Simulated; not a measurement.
A user runs the unnamed code on a (001) slab of HfAs (cut from a parent of space group no. 191; 12 atoms in the cell) and asks whether the run is sound. The aim is a self-consistent single point with DFT, PBE, plane waves, default PAW files.

Cell that was meant: a = 6.2423 Å, b = 6.2423 Å, c = 21.3958 Å, α = 90.00°, β = 90.00°, γ = 120.00°.

Part of the input:

Unnamed-code input:
```yaml
    - { symbol: As, position: [0.000000, 0.000000, 0.672833] }
    - { symbol: As, position: [0.333333, 0.666667, 0.557609] }
    - { symbol: As, position: [0.666667, 0.333333, 0.557609] }
basis:
  ecutwfc: 145.0
kpoints:
  mp_grid: { grid: [4, 4, 1] }
hamiltonian:
```

Output (repeated stretches shortened):

```
   [... lines left out ...]
Symmetry: 12 space group operations
Space group: P6mm (ITA 183), of the structure as read, at distance tolerance 9.0e-5 Å
k-points: 4 of 16
Initial density: superposition of atomic densities (neutral atoms: chi_scale 0, normalization atom), corrected by the library's trained network
Initial wavefunctions: pseudopotential atomic-orbital guess
Eigensolver: davidson
Functional: x = pbe(κ = 0.804, μ = 0.2195149727645171), c = pbe(β = 0.06672455060314922)
SCF iter   1: F=—  HF=-123165.442187 eV  |F-HF|=—  |Δ(HF+E_count)|=         —  Δρ=1.10e-1  dr2=7.54e1  ethr=1.77e-3  ⟨swp⟩=5.0  Hψ=1908  notcnv=0  defer=6
all-band conjugate gradients solve this SCF's bands
preconditioner: auto → LDOS
SCF iter   2: F=—  HF=-123071.191494 eV  |F-HF|=—  |Δ(HF+E_count)|=    9.43e1  Δρ=5.65e-2  dr2=2.37e1  ethr=1.77e-3  ⟨swp⟩=4.0  Hψ=1512  notcnv=0  defer=14
   [... lines left out ...]
SCF iter   9: F=—  HF=-123055.987792 eV  |F-HF|=—  |Δ(HF+E_count)|=   1.57e-3  Δρ=1.06e-5  dr2=1.95e-6  ethr=2.81e-9  ⟨swp⟩=3.0  Hψ=1202  notcnv=0  defer=7
SCF iter  10: F=—  HF=-123055.987792 eV  |F-HF|=—  |Δ(HF+E_count)|=   5.43e-7  Δρ=3.36e-6  dr2=2.76e-7  ethr=7.91e-10  ⟨swp⟩=2.0  Hψ=690  notcnv=0  defer=7
SCF iter  11: F=-123055.987792 eV  HF=-123055.987792 eV  |F-HF|=9.37e-9  |Δ(HF+E_count)|=   8.57e-8  Δρ=1.14e-6  dr2=2.19e-8  ethr=4.07e-11  ⟨swp⟩=11.8  Hψ=2090  notcnv=0
SCF 1 converged in 11 iterations: F = -123055.987792 eV  dr2 = 2.19e-8
Free energy (F): -123055.987792 eV
Internal energy: -123055.549422 eV  (E = F + TS)
E sigma→0 (E₀):  -123055.768607 eV
Entropy (-TS):   -0.438370 eV (-36.531 meV/atom)
Fermi energy:    1.894127 eV
--- Forces (eV/Å), atoms counted from 1 ---
  atom   1  Hf     0.00000000     0.00000000     0.16955383
  atom   2  Hf     0.00000000     0.00000000     0.16955383
  atom   3  Hf    -0.00000000     0.00000000     0.16955383
  atom   4  Hf     0.00000000     0.00000000    -3.38505031
  atom   5  Hf     0.00000000    -0.00000000    -3.38505031
  atom   6  Hf     0.00000000     0.00000000    -3.38505031
  atom   7  As    -0.00000000     0.00000000    -0.00976702
   [... lines left out ...]
  atom  12  As    -0.00000000    -0.00000000     0.45616493
--- Stress (GPa, compression-positive) ---
       -6.084212      -0.000000       0.000000
       -0.000000      -6.084212      -0.000000
       -0.000000       0.000000     -14.398952
  P = ⅓ Tr σ = -8.8558 GPa (-88.558 kbar)
  The stress holds the Pulay correction. Without it, at fixed plane waves, as pw.x and ABINIT print it: P = -321.8428 GPa
```

Problem. Can these results be used? Check the input.

Solution. The run is not sound. The fault is a basis or grid far too coarse for these potentials. Far below the cutoff that the potentials were made for, the basis cannot represent the orbitals near the nuclei, and energies, forces and stress go wrong, above all a stress without the Pulay correction (here -321.8 GPa, against -8.86 GPa with it). To fix it, restore the cutoff that the potentials need and check convergence. The run converged in 11 iterations without an error; against the sound input the free energy goes up by 33.9 eV/atom and the largest force goes from 2.160 to 4.351 eV/Å.

An input that runs soundly differs in these lines (not the only fix; some lines may just follow from the change or write a value another way):
```diff
-basis:
-  ecutwfc: 145.0
```

With that input, the run converged in 9 iterations: free energy E − TS (on the zero of these files) -123462.4255 eV; Fermi level (on the code's own zero) 2.58 eV; pressure averaged over the cell with its vacuum -6.26 GPa; largest force (vector length) 2.160 eV/Å (DFT, PBE, plane waves, default PAW files).

On the sound input: the starting cell was generated: these elements placed on a structure prototype, without a prior relaxation; it need not be a known phase or ordering of this composition. The slab is cut from that crystal, and its faces are unrelaxed. Its lattice was rescaled in the plane by a random factor within 2.5 % of one. Spin-orbit coupling is off. Spin polarisation is off, though cut faces can carry moments; the slab shows no gap. The two faces of this cut differ, and no dipole correction was used. Forces in this geometry exceed 1 eV/Å.
